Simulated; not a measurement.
```xyz
8
Lattice="3.2795 0.0000 0.0000 0.0000 5.2938 0.0000 0.0000 0.0000 5.4256" Properties=species:S:1:pos:R:3 pbc="T T T"
Al     0.0000    -0.0155     0.0136
N      0.0000     1.9122     0.1237
Al     1.6397     2.6314     0.8506
N      1.6397     4.5591     0.7405
Zn     1.6397    -0.0142     2.6022
O      1.6397     2.0984     2.6072
Zn     0.0000     2.6327     3.6876
O      0.0000     4.7453     3.6825
```

The numbers are results of PBE (plane waves to 420 eV, PAW), not measurements. No spin–orbit coupling; PBE gaps are too small against experiment. Its k-point mesh 7×5×5, Fermi–Dirac width 0.01 eV.

Task: This cell holds two materials in layers. Name them, and give its gap.

Result: A (10-10) superlattice of 1 layers of AlN and 1 of ZnO (both in the wurtzite type), in-plane lattice that of ZnO; the cell holds Al2N2Zn2O2.
| Quantity | Value |
|---|---|
| strain of bulk AlN held on this lattice, in plane and along the normal | +4.77 and +5.49 %, then -2.71 % |
| PBE gap of the superlattice over the mesh and listed points off it | 1.98 eV |
